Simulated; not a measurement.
C on the N site + 1 H in zinc-blende BN. Method: PBE, PAW (plane waves to 420 eV).

The input as run:

Input:
```yaml
crystal:
  lattice:
    - [7.2496712, 0.0, 0.0]
    - [0.0, 0.0, -7.2496712]
    - [0.0, 7.2496712, 0.0]
  atoms:
    - { symbol: B, position: [0.0014143738, -0.0046255945, -0.0070995544] }
    - { symbol: B, position: [0.0295241707, 0.220837919, 0.2097991646] }
    - { symbol: B, position: [0.2520793135, -0.0017105013, 0.2453225666] }
    - { symbol: B, position: [0.2549939396, 0.2489532694, -0.0070970546] }
    - { symbol: C, position: [0.1247992074, 0.12556851, 0.3714094118] }
    - { symbol: N, position: [0.1269733586, 0.3752952213, 0.1170575108] }
    - { symbol: N, position: [0.3779505549, 0.1249482013, 0.1201504727] }
    - { symbol: N, position: [0.3764095042, 0.377610548, 0.3729728205] }
    - { symbol: B, position: [-0.0014298978, -0.0000731769, 0.49671663] }
    - { symbol: B, position: [-0.0005881683, 0.2509586812, 0.7471529705] }
    - { symbol: B, position: [0.2502973336, 0.0000722885, 0.7458744755] }
    - { symbol: B, position: [0.2504478753, 0.251797826, 0.496721747] }
    - { symbol: N, position: [0.1257473348, 0.1246213686, 0.8708454313] }
    - { symbol: N, position: [0.1241001445, 0.3784409636, 0.6250676561] }
    - { symbol: N, position: [0.3756376925, 0.1262929721, 0.6238154001] }
    - { symbol: N, position: [0.3754419697, 0.3760408122, 0.872804063] }
    - { symbol: B, position: [-0.0005981167, 0.5007605128, -0.0041269105] }
    - { symbol: B, position: [-0.0004059164, 0.7503392078, 0.2479747844] }
    - { symbol: B, position: [0.2504667594, 0.4998075979, 0.2492481547] }
    - { symbol: B, position: [0.249993519, 0.7493821337, -0.0026374997] }
    - { symbol: N, position: [0.123452139, 0.625350974, 0.3735762302] }
    - { symbol: N, position: [0.1254207216, 0.8724193259, 0.1201496274] }
    - { symbol: N, position: [0.3746561984, 0.6249516825, 0.1234422045] }
    - { symbol: N, position: [0.3759138383, 0.8744570237, 0.3726045092] }
    - { symbol: B, position: [-0.0019456299, 0.5087839928, 0.5066326776] }
    - { symbol: B, position: [-0.000120396, 0.7519986308, 0.7490840509] }
    - { symbol: B, position: [0.2493178442, 0.5014449798, 0.748263421] }
    - { symbol: B, position: [0.2493605358, 0.7516343942, 0.4981375543] }
    - { symbol: N, position: [0.1246799741, 0.6255596188, 0.8730896893] }
    - { symbol: N, position: [0.1240772868, 0.8747331578, 0.6238162468] }
    - { symbol: N, position: [0.3741010178, 0.6264489551, 0.6233176849] }
    - { symbol: N, position: [0.3750734557, 0.8752967664, 0.8727857294] }
    - { symbol: B, position: [0.5009884229, 0.0003775999, -0.0026375738] }
    - { symbol: B, position: [0.5000315615, 0.2507735665, 0.2479757657] }
    - { symbol: B, position: [0.7505616782, -0.0000965412, 0.2492439804] }
    - { symbol: B, position: [0.7496082322, 0.2509657069, -0.0041287533] }
    - { symbol: N, position: [0.6250214164, 0.1269188838, 0.3735754959] }
    - { symbol: N, position: [0.6262365164, 0.3752148045, 0.1236179784] }
    - { symbol: N, position: [0.8750749725, 0.1233944102, 0.1170514556] }
    - { symbol: N, position: [0.8607121614, 0.3896579195, 0.392910466] }
    - { symbol: B, position: [0.4987374463, 0.0010094824, 0.4981350507] }
    - { symbol: B, position: [0.4983730094, 0.2504912173, 0.7490853931] }
    - { symbol: B, position: [0.7489265895, 0.0010522199, 0.7482617501] }
    - { symbol: B, position: [0.7415860078, 0.2523161323, 0.5066334195] }
    - { symbol: N, position: [0.6248110694, 0.1256899065, 0.8730879458] }
    - { symbol: N, position: [0.6203125177, 0.3770545403, 0.6273549077] }
    - { symbol: N, position: [0.871929364, 0.1262693244, 0.6250655242] }
    - { symbol: N, position: [0.8742006456, 0.3761684956, 0.8726351969] }
    - { symbol: B, position: [0.499942454, 0.500753419, -0.001130116] }
    - { symbol: B, position: [0.4996838429, 0.7506888349, 0.2487884142] }
    - { symbol: B, position: [0.7481802896, 0.5021877007, 0.2484003057] }
    - { symbol: B, position: [0.7496171117, 0.7504276531, -0.0011304391] }
    - { symbol: N, position: [0.6239070957, 0.6264622991, 0.3736720374] }
    - { symbol: N, position: [0.6254197623, 0.8757149101, 0.1234405547] }
    - { symbol: N, position: [0.8751538421, 0.6241326119, 0.1236183795] }
    - { symbol: N, position: [0.8727579286, 0.8739598474, 0.3729711266] }
    - { symbol: B, position: [0.4983101025, 0.5019297115, 0.4985459065] }
    - { symbol: B, position: [0.4991543671, 0.7512162114, 0.7481809608] }
    - { symbol: B, position: [0.7481743524, 0.5021954558, 0.7500314225] }
    - { symbol: B, position: [0.7484401891, 0.7520596499, 0.4985433683] }
    - { symbol: N, position: [0.6241168182, 0.6262534539, 0.8744110431] }
    - { symbol: N, position: [0.623921875, 0.8762692323, 0.6233161563] }
    - { symbol: N, position: [0.8733163882, 0.6300570116, 0.6273525685] }
    - { symbol: N, position: [0.8743297204, 0.8749264059, 0.8728020554] }
    - { symbol: H, position: [-0.036468046, 0.2868185254, 0.375878838] }
  host:
    repeats: [2, 2, 2]
    atoms:
      - { symbol: B, position: [0.0, 0.0, 0.0] }
      - { symbol: B, position: [0.0, 0.5, 0.5] }
      - { symbol: B, position: [0.5, 0.0, 0.5] }
      - { symbol: B, position: [0.5, 0.5, 0.0] }
      - { symbol: N, position: [0.25, 0.25, 0.75] }
      - { symbol: N, position: [0.25, 0.75, 0.25] }
      - { symbol: N, position: [0.75, 0.25, 0.25] }
      - { symbol: N, position: [0.75, 0.75, 0.75] }
basis:
  ecutwfc: 420
  ecutrho_ratio: 4
  xc_grid: 2
kpoints:
  mp_grid: { grid: [2, 2, 2], shift: [0.5, 0.5, 0.5] }
hamiltonian:
  xc: pbe
  dispersion: none
  pseudopotentials: { kind: paw }
scf:
  n_extra_bands: 10
  occupations: { method: fermi_dirac, width: 0.01 }
checkpoint:
  read: qp0m0.run
  write: qp0m0.mesh.run
  write_every: 1000
  write_wavefunctions: false
output:
  forces: true
  eigenvalues: true
  eigenstates:
    kpoints:
      - [0.0, 0.0, 0.0]
    e_range: [-5.5, 5.5]
    localisation: true
```

Output (later SCF tables left out, long numbers rounded):

```
WARN at least one further symmetry operation maps every atom of the structure, as the run holds it, onto an atom to within 2.70e-5 (fractional), and is not …
WARN dft: RAYON_NUM_THREADS=4 ignored (pool sized by the plan → 4); use --threads N
Pseudopotentials: kind: paw
Pseudopotential: B, paw, valence charge 3
Pseudopotential: C, paw, valence charge 4
Pseudopotential: N, paw, valence charge 5
Pseudopotential: H, paw, valence charge 1
Functional definition: PBE
Crystal: 65 atoms, lattice volume = 381.026 Å³
Basis set: ecut = 420 eV, 7441 PW (Γ), exchange–correlation on 100×100×100 points (8 copies of the dense FFT grid, shifted against one another)
Bands: 138, of which v1, the nominal top of the filled ones, is band 128 counted from 1 (127 counted from 0)
Symmetry: 1 space group operations
Space group: P1 (ITA 1), of the structure as read, at distance tolerance 7.2e-5 Å
k-points: 4 of 8 (time reversal used)
Initial density: read from a saved state, or passed on in memory by an earlier SCF of this step, an earlier step, the calling program or the single point that …
Stability of the state it starts from, as read at its close in the unpolarized treatment …
Initial wavefunctions: pseudopotential atomic-orbital guess
Eigensolver: davidson
Functional: x = pbe(κ = 0.804, μ = 0.219515), c = pbe(β = 0.066725)
iter 1 solved again at ethr=7.81e-9 eV; its pass at ethr=3.10e-3 eV (dr2=2.00e-5 eV) is discarded
SCF iter   1: F=—  HF=-17230.137238 eV  |F-HF|=—  |Δ(HF+E_count)|=         —  Δρ=4.47e-6  dr2=5.07e-8  ethr=7.81e-9  ⟨swp⟩=5.0  Hψ=4668  notcnv=0
all-band conjugate gradients solve this SCF's bands
preconditioner: auto → Resta (q_TF=auto, 2.553 Å⁻¹)
SCF iter   2: F=-17230.137238 eV  HF=-17230.137238 eV  |F-HF|=1.49e-10  |Δ(HF+E_count)|=   1.26e-8  Δρ=2.34e-6  dr2=1.31e-8  ethr=1.98e-11  ⟨swp⟩=8.5  Hψ=2115  notcnv=0
SCF 1 converged in 2 iterations: F = -17230.137238 eV  dr2 = 1.31e-8
NSCF: frozen V_eff on 1 k-points
SCF converged after 2 iterations
Stability not checked: this state was not tested for a lower state beside it, because too few of the mixer's solves of this state at the end of the SCF gave a …
Free energy (F): -17230.137238 eV
Harris-Foulkes:  -17230.137238 eV  (|F-HF|=1.49e-10)
Internal energy: -17230.137238 eV  (E = F + TS)
E sigma→0 (E₀):  -17230.137238 eV
Fermi energy:    13.214071 eV
--- Per-component energies (eV) ---
  E_band       = 834.155246
  E_kinetic    = 5916.188137
  E_local      = -5585.354765  (includes V_loc(G=0)·N_el)
  E_nonlocal   = 1796.698094
  E_hartree    = 1564.666383
  E_xc         = -2988.971977
  E_vxc        = -3716.355393  (∫ρ·V_xc dr)
  E_paw        = -6578.895017  (= ΣΔE_a)
  E_vpaw       = -706.355375  (= ΣTr[D̂ρ^β])
  E_aug_tail   = 0.001921  (compensation charges beyond the density's cutoff)
  E_ewald      = -11354.470014
  E_smearing   = -0.000000  (= −TS)
  E_closure    = -0.000000  (closes the sum)
  Σ components = -17230.137238   (vs F -17230.137238, Δ=0.00e0)
  [band-id]    e_kinetic+e_local+e_nonlocal+2·e_hartree+e_vxc+e_vpaw+e_augmentation_tail = 834.155384   (vs E_band 834.155246, Δ=1.38e-4)
--- Forces (eV/Å), atoms counted from 1 ---
  atom   1  B     -0.00358219     0.00002093     0.00060680
  atom   2  B     -0.00170621    -0.00471779    -0.00376983
  atom   3  B      0.00386047    -0.00306374     0.00390646
  atom   4  B      0.00051587     0.00004529    -0.00423613
  atom   5  C      0.00017399     0.01109701    -0.00042571
  atom   6  N      0.00485377    -0.00440609     0.00019462
  atom   7  N     -0.00202022     0.00085553     0.00040327
  atom   8  N     -0.00078553    -0.00005496    -0.00001635
  atom   9  B      0.00176035    -0.00023231     0.00011145
  atom  10  B     -0.00001349    -0.00082601     0.00003028
  atom  11  B     -0.00094247     0.00037893    -0.00102882
  atom  12  B     -0.00139821    -0.00136072     0.00156440
  atom  13  N      0.00057698    -0.00086763     0.00037773
  atom  14  N      0.00016180    -0.00027998     0.00071240
  atom  15  N     -0.00002357    -0.00020441    -0.00072475
  atom  16  N      0.00090689    -0.00103263     0.00090451
  atom  17  B      0.00152833     0.00071599     0.00021307
  atom  18  B     -0.00006702    -0.00051803     0.00029681
  atom  19  B     -0.00122973    -0.00177887     0.00159905
  atom  20  B     -0.00083403     0.00078761     0.00048008
  atom  21  N      0.00123466    -0.00031132    -0.00124875
  atom  22  N      0.00040992     0.00084348    -0.00200948
  atom  23  N     -0.00019649     0.00045876    -0.00012601
  atom  24  N     -0.00156991     0.00009864    -0.00161001
  atom  25  B     -0.00039234     0.00055923     0.00062091
  atom  26  B      0.00071982     0.00072953     0.00062432
  atom  27  B     -0.00102623    -0.00010068     0.00021295
  atom  28  B     -0.00071578     0.00040770     0.00061576
  atom  29  N     -0.00028964    -0.00016738    -0.00037184
  atom  30  N     -0.00090734    -0.00064010    -0.00031081
  atom  31  N      0.00009235    -0.00050004     0.00011888
  atom  32  N      0.00001158     0.00005462    -0.00013828
  atom  33  B      0.00028926     0.00057436    -0.00056523
  atom  34  B      0.00000605    -0.00065193    -0.00059458
  atom  35  B      0.00179413    -0.00136837    -0.00101307
  atom  36  B      0.00033482     0.00066749     0.00096242
  atom  37  N     -0.00147887    -0.00044789     0.00142150
  atom  38  N     -0.00030821    -0.00132168     0.00116603
  atom  39  N     -0.00075820    -0.00377793     0.00518923
  atom  40  N      0.00771099     0.00150724     0.00804119
  atom  41  B      0.00045277     0.00080835    -0.00073507
  atom  42  B      0.00007878     0.00068181     0.00075168
  atom  43  B     -0.00002007    -0.00020866    -0.00078112
  atom  44  B      0.00028271     0.00078591    -0.00069269
  atom  45  N     -0.00049629     0.00001991    -0.00018734
  atom  46  N     -0.00118082     0.00105366    -0.00046532
  atom  47  N      0.00065099    -0.00000756    -0.00021733
  atom  48  N     -0.00048050     0.00041678    -0.00051625
  atom  49  B     -0.00038568     0.00082551     0.00054105
  atom  50  B      0.00024329    -0.00097274     0.00080383
  atom  51  B      0.00077671     0.00535052     0.00062470
  atom  52  B      0.00050240     0.00066315    -0.00014875
  atom  53  N     -0.00070212    -0.00063170    -0.00076762
  atom  54  N     -0.00036435     0.00056498    -0.00018687
  atom  55  N      0.00104723    -0.00136113    -0.00042225
  atom  56  N      0.00006479    -0.00028219    -0.00124994
  atom  57  B      0.00071544    -0.00050567    -0.00072547
  atom  58  B     -0.00002477    -0.00064806    -0.00004048
  atom  59  B      0.00058070    -0.00012706     0.00036894
  atom  60  B     -0.00066807    -0.00014571     0.00082379
  atom  61  N     -0.00005735    -0.00001899    -0.00008883
  atom  62  N      0.00007426    -0.00041135     0.00012306
  atom  63  N     -0.00068905     0.00141878    -0.00133581
  atom  64  N      0.00061274    -0.00095246     0.00065061
  atom  65  H     -0.00773504     0.00262199    -0.00832345
  max |Σ_I F_I| component: 1.10e-4 eV/Å
--- Band table (eV) ---
  k-point 0: bands = [bands 117 to 138 of 138] ["9.1886", "9.3225", "9.4550", "9.5156", "9.5931", "9.6373", "9.8604", "10.0435", "10.2396", "10.3145", "10.8442", "11.0016", "15.4250", "16.6938", "16.7578", "17.1207", "17.8933", "17.9796", "18.3039", "19.1666", "19.2627", "19.3273"]
  k-point 1: bands = [bands 117 to 138 of 138] ["9.1886", "9.3225", "9.4550", "9.5156", "9.5931", "9.6373", "9.8604", "10.0435", "10.2396", "10.3145", "10.8442", "11.0017", "15.4249", "16.6938", "16.7578", "17.1207", "17.8933", "17.9796", "18.3039", "19.1666", "19.2626", "19.3273"]
  k-point 2: bands = [bands 117 to 138 of 138] ["9.2070", "9.2757", "9.4707", "9.5043", "9.6241", "9.6433", "9.8526", "9.9433", "10.1619", "10.2687", "10.9436", "10.9975", "15.4359", "16.7027", "16.7599", "17.1051", "17.9618", "17.9778", "18.2527", "19.2171", "19.3078", "19.3204"]
  k-point 3: bands = [bands 117 to 138 of 138] ["9.1661", "9.3218", "9.4521", "9.4868", "9.6062", "9.6398", "9.8421", "10.0127", "10.2252", "10.3873", "10.8062", "10.9739", "15.5918", "16.6892", "16.7753", "17.0811", "17.9111", "17.9316", "18.1006", "19.1630", "19.3114", "19.3492"]
```
